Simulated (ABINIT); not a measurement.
# A self-consistent single point of a sheet of PtS2 (3 atoms in the cell) with ABINIT

Computed with PBE, PAW (JTH v2.0 PBE PAW) (plane waves; ABINIT).

Input:

```
# PtS2, JTH v2.0 PBE PAW
pp_dirpath "./"
pseudos "Pt.GGA_PBE-JTH.xml, S.GGA_PBE-JTH.xml"
acell 6.3381888234 6.3381888234 31.7334602738
rprim
         1.0000000000    0.0000000687    0.0000000000
        -0.5000000595    0.8660253694    0.0000000000
         0.0000000000    0.0000000000    1.0000000000
natom 3
ntypat 2
znucl 78 16
typat 1 2 2
xcart
         0.0000000000    0.0000000000    8.3963120000
        -0.0000001331    1.9364472850    9.7926186856
         1.6770124753    0.9682237578    7.0000053144
      Angstrom
ecut 21
pawecutdg 42
pawxcdev 0
ixc 11
occopt 3
tsmear 0.00367493
nband 16
kptopt 1
ngkpt 11 11 1
nshiftk 1
shiftk 0 0 0
nstep 60
toldfe 1.0e-09
diemac 10
prtwf 0
prtden 0
```

The program printed (abridged):

```
 Symmetries : space group P-3 m 1 (#164); Bravais hP (primitive hexag.)

 -outvars: echo values of preprocessed input variables --------
            acell      6.3381888234E+00  6.3381888234E+00  3.1733460274E+01 Bohr
           diemac      1.00000000E+01
             ecut      2.10000000E+01 Hartree
              ixc          11
         kptrlatt       11    0    0      0   11    0      0    0    1
          kptrlen      6.97200771E+01
            natom           3
            nband          16
            ngfft          30      30     135
          ngfftdg          40      40     192
             nkpt          16
            nstep          60
             nsym          12
           ntypat           2
           occopt           3
        pawecutdg      4.20000000E+01 Hartree
         pawxcdev           0
            rprim      1.0000000000E+00  6.8700000000E-08  0.0000000000E+00
                      -5.0000005950E-01  8.6602536940E-01  0.0000000000E+00
                       0.0000000000E+00  0.0000000000E+00  1.0000000000E+00
          spgroup         164
           toldfe      1.00000000E-09 Hartree
           tsmear      3.67493000E-03 Hartree
            typat      1  2  2
           useylm           1
             xred      0.0000000000E+00  0.0000000000E+00  5.0000000219E-01
                       3.3333333333E-01  6.6666666667E-01  5.8315000255E-01
                       6.6666666667E-01  3.3333333333E-01  4.1685000182E-01
            znucl       78.00000   16.00000

== DATASET  1 ==================================================================

 Exchange-correlation functional for the present dataset will be:
  GGA: Perdew-Burke-Ernzerhof functional - ixc=11
 Citation for XC functional:
  J.P.Perdew, K.Burke, M.Ernzerhof, PRL 77, 3865 (1996)

 Real(R)+Recip(G) space primitive vectors, cartesian coordinates (Bohr,Bohr^-1):
 R(1)=  6.3381888  0.0000004  0.0000000  G(1)=  0.1577738  0.0910907  0.0000000
 R(2)= -3.1690948  5.4890323  0.0000000  G(2)= -0.0000000  0.1821815  0.0000000
 R(3)=  0.0000000  0.0000000 31.7334603  G(3)=  0.0000000  0.0000000  0.0315125
 Unit cell volume ucvol=  1.1040237E+03 bohr^3
 Angles (23,13,12)=  9.00000000E+01  9.00000000E+01  1.20000000E+02 degrees

 Coarse grid specifications (used for wave-functions):

 getcut: wavevector=  0.0000  0.0000  0.0000  ngfft=  30  30 135
         ecut(hartree)=     21.000   => boxcut(ratio)=   2.04698

 Fine grid specifications (used for densities):

 getcut: wavevector=  0.0000  0.0000  0.0000  ngfft=  40  40 192
         ecut(hartree)=     42.000   => boxcut(ratio)=   2.07393

   8.43971520E+02                                ecore*ucvol(ha*bohr**3)

_setup2: Arith. and geom. avg. npw (full set) are    5074.603    5074.558

--- !BeginCycle
solver: {iscf: 17, nstep: 60, nline: 4, wfoptalg: 10, }
tolerances: {toldfe: 1.00E-09, }
...

     iter   Etot(hartree)      deltaE(h)  residm     nres2
 ETOT  1  -47.653638127766    -4.765E+01 5.704E-02 2.481E+01
 ETOT  2  -47.832684014659    -1.790E-01 4.656E-03 2.902E+01
 ETOT  3  -47.674321508525     1.584E-01 7.365E-03 2.999E+00
 ETOT  4  -47.696044364777    -2.172E-02 5.299E-04 7.386E-01
 ETOT  5  -47.696364452091    -3.201E-04 5.487E-04 3.668E-01
 ETOT  6  -47.696244903219     1.195E-04 1.927E-04 3.608E-01
   [... 24 lines left out ...]
 ETOT 31  -47.696130650128    -1.259E-08 2.190E-06 7.702E-09
 ETOT 32  -47.696130653458    -3.330E-09 2.882E-06 8.992E-10
 ETOT 33  -47.696130654684    -1.225E-09 8.335E-07 5.081E-10
 ETOT 34  -47.696130654650     3.378E-11 9.327E-07 3.646E-10
 ETOT 35  -47.696130654666    -1.606E-11 2.816E-07 6.325E-11

 At SCF step   35, etot is converged :
  for the second time, diff in etot=  1.606E-11 < toldfe=  1.000E-09

 Cartesian components of stress tensor (hartree/bohr^3)
  sigma(1 1)= -1.32660458E-04  sigma(3 2)=  0.00000000E+00
  sigma(2 2)= -1.32660458E-04  sigma(3 1)=  0.00000000E+00
  sigma(3 3)=  3.74112973E-05  sigma(2 1)=  2.62083023E-15

 ----iterations are completed or convergence reached----

 reduced coordinates (array xred) for    3 atoms
       0.000000000000      0.000000000000      0.500000002186
       0.333333333333      0.666666666667      0.583150002549
       0.666666666667      0.333333333333      0.416850001822
 cartesian forces (eV/Angstrom) at end:
    1     -0.00000000000000     0.00000000000000     0.00000000000000
    2     -0.00000000000000     0.00000000000000    -0.38974614956403
    3      0.00000000000000    -0.00000000000000     0.38974614956403
 frms,max,avg= 1.8372810E-01 3.8974615E-01   0.000E+00  0.000E+00  0.000E+00 e/A
 length scales=  6.338188823400  6.338188823400 31.733460273800 bohr
              =  3.354025069083  3.354025069083 16.792623926591 angstroms
 Fermi (or HOMO) energy (hartree) =  -0.04425   Average Vxc (hartree)=  -0.15503
 Eigenvalues (hartree) for nkpt=  16  k points:
 kpt#   1, nband= 16, wtk=  0.00826, kpt=  0.0000  0.0000  0.0000 (reduced coord)
  -0.60167   -0.53522   -0.29457   -0.26937   -0.26937   -0.18610   -0.18610   -0.13135
  -0.12594   -0.07197   -0.07197    0.03682    0.03682    0.11584    0.13614    0.15791
      occupation numbers for kpt#   1
   2.00000    2.00000    2.00000    2.00000    2.00000    2.00000    2.00000    2.00000
   2.00000    1.99894    1.99894    0.00000    0.00000    0.00000    0.00000    0.00000
 prteigrs : prtvol=0 or 1, do not print more k-points.

--- !EnergyTerms
comment             : Components of total free energy in Hartree
kinetic             :  1.70166392754164E+01
hartree             :  1.35047041651906E+02
xc                  : -1.03177698468141E+01
Ewald energy        :  9.04111105838921E+01
psp_core            :  7.64450523020113E-01
local_psp           : -2.87304295377840E+02
spherical_terms     :  6.68672185803316E+00
internal            : -4.76961013323863E+01
'-kT*entropy'       : -2.16362828265893E-05
total_energy        : -4.76961229686691E+01
total_energy_eV     : -1.29787751073422E+03
...

-Cartesian components of stress tensor (GPa)         [Pressure=  2.2351E+00 GPa]
- sigma(1 1)= -3.90300477E+00  sigma(3 2)=  0.00000000E+00
- sigma(2 2)= -3.90300477E+00  sigma(3 1)=  0.00000000E+00
- sigma(3 3)=  1.10067818E+00  sigma(2 1)=  7.71074745E-11

 Calculation completed.
```

The run converged in 35 iterations.

The starting cell was generated: these elements placed on a structure prototype, without a prior relaxation; it need not be a known phase or ordering of this composition. Its lattice was rescaled in the plane by a random factor within 2.5 % of one.

Cost on one core of a shared machine: roughly 3 min.
